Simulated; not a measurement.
The parent structure is Si (space group Ia-3, No. 206).

```
CELL_PARAMETERS angstrom
     -3.30082     3.30082     3.30082
      3.30082    -3.30082     3.30082
      3.30082     3.30082    -3.30082
ATOMIC_POSITIONS crystal
  Si 0.20461 0.20461 0.20461
  Si 0.50000 0.00000 0.29539
  Si 0.29539 0.50000 0.00000
  Si 0.00000 0.29539 0.50000
  Si 0.79539 0.79539 0.79539
  Si 0.50000 0.00000 0.70461
  Si 0.70461 0.50000 0.00000
  Si 0.00000 0.70461 0.50000
```

Cartesian axes are those of the cell as printed.

The values are results of PBEsol, PAW, 420 eV (spin-orbit coupling left out), not measurements.

Strains are applied to the cell and any free atomic positions relax; under biaxial strain the out-of-plane vector relaxes too; under stress the whole cell relaxes.

One change was made to it. Results:

The energy goes up by 31 meV/atom; the volume per atom rises by 1.01 Å³, from 17.98 Å³ to 18.99 Å³.

**Question.** Which change produced these results?
(A) uniaxial strain ε_yy = +5.29 %
(B) isotropic strain −2.30 %
(C) biaxial strain +3.87 %, plane normal [001], relaxed out of plane
(D) uniaxial stress, 2 GPa compression along x

**Answer.** C, biaxial strain +3.87 %, plane normal [001], relaxed out of plane. For comparison, the energy relative to the base in the other runs: uniaxial strain ε_yy = +5.29 % gives +26 meV/atom; isotropic strain −2.30 % gives +26 meV/atom; uniaxial stress, 2 GPa compression along x gives +1.5 meV/atom.

Stability under load was not tested beyond the relaxation. This is not the structure that Si has at room temperature and ambient pressure.
